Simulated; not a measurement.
**W2C: response to strain**

Start from W2C (space group P-3m1, No. 164).

```
W2C
1.0
    3.04152     0.00000     0.00000
   -1.52076     2.63404     0.00000
    0.00000     0.00000     4.64726
C W
1 2
Direct
  0.00000   0.00000   0.00000
  0.33333   0.66667   0.25452
  0.66667   0.33333   0.74548
```

Cartesian axes are those of the cell as printed.

Strains are applied to the cell and any free atomic positions relax; under biaxial strain the out-of-plane vector relaxes too.

Computed with Kohn–Sham DFT with the r2SCAN+rVV10 functional, run with PAW and 500 eV plane waves, spin-orbit coupling left out.

Notes on the quantities. energy relative to the base: free energy F; pressure: mean of the normal stresses, compression positive.

| case | shortest interatomic distance | energy relative to the base | space group | pressure |
|---|---|---|---|---|
| base | 2.117 Å | 0 meV/atom | P-3m1 (No. 164) | 0.0 GPa |
| biaxial strain −1.16 %, plane normal [001], relaxed out of plane | 2.114 Å | – | P-3m1 (No. 164) | 3.2 GPa |
| biaxial strain +3.75 %, plane normal [001], relaxed out of plane | 2.142 Å | – | P-3m1 (No. 164) | -11.4 GPa |
| isotropic strain −1.60 % | 2.090 Å | +32 meV/atom | P-3m1 (No. 164) | 18.3 GPa |
| isotropic strain −0.69 % | 2.106 Å | +5.8 meV/atom | P-3m1 (No. 164) | 7.4 GPa |
| isotropic strain +1.04 % | 2.134 Å | +12 meV/atom | P-3m1 (No. 164) | -9.8 GPa |
| isotropic strain +1.82 % | 2.147 Å | +37 meV/atom | P-3m1 (No. 164) | -16.3 GPa |
| isotropic strain +2.88 % | 2.163 Å | +89 meV/atom | P-3m1 (No. 164) | -23.8 GPa |
| uniaxial strain ε_zz = +2.73 % | 2.135 Å | +15 meV/atom | P-3m1 (No. 164) | -9.3 GPa |
| tensor shear ε_xz = +0.83 % | 2.111 Å | +1.9 meV/atom | P-1 (No. 2) | 0.1 GPa |

Without a gap, meshes like the base's 18×18×10 leave anisotropic stresses uncertain by several tenths of a GPa, and small strain energies with them. No phonon test of stability was made. All final runs are without spin polarisation.
